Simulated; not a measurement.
## BeCo, magnetic orders

Take BeCo in the CsCl type structure (space group Pm-3m, No. 221; a = 2.566 Å; ferromagnetic) as the base.

Each order is relaxed in cell and atoms; arrows give the starting signs on the magnetic atoms.

The values are results of PBEsol (PAW, no spin-orbit coupling), not measurements.

```tsv
change	largest site moment	magnetic state	shortest interatomic distance
base	0.37 μB	ferromagnetic	4.199 bohr
non-magnetic	–	–	4.197 bohr
↑↓ start, q = (0, 0, 1/2), 4 atoms	0.00 μB	non-magnetic	4.197 bohr
↑↓ start, q = (0, 1/2, 1/2), 4 atoms	0.37 μB	ferromagnetic	4.199 bohr
↑↓ start, q = (1/2, 1/2, 1/2), 4 atoms	0.37 μB	ferromagnetic	4.199 bohr
```

Other magnetic orders, which the real material may have, were not ruled out. No phonon test of stability was made. Starting moments died away, wholly or in part, for ↑↓ start, q = (0, 0, 1/2), 4 atoms, ↑↓ start, q = (0, 1/2, 1/2), 4 atoms and ↑↓ start, q = (1/2, 1/2, 1/2), 4 atoms; another magnetic solution may exist. Spin-polarised in the final run: base, ↑↓ start, q = (0, 1/2, 1/2), 4 atoms and ↑↓ start, q = (1/2, 1/2, 1/2), 4 atoms; the other runs are not.
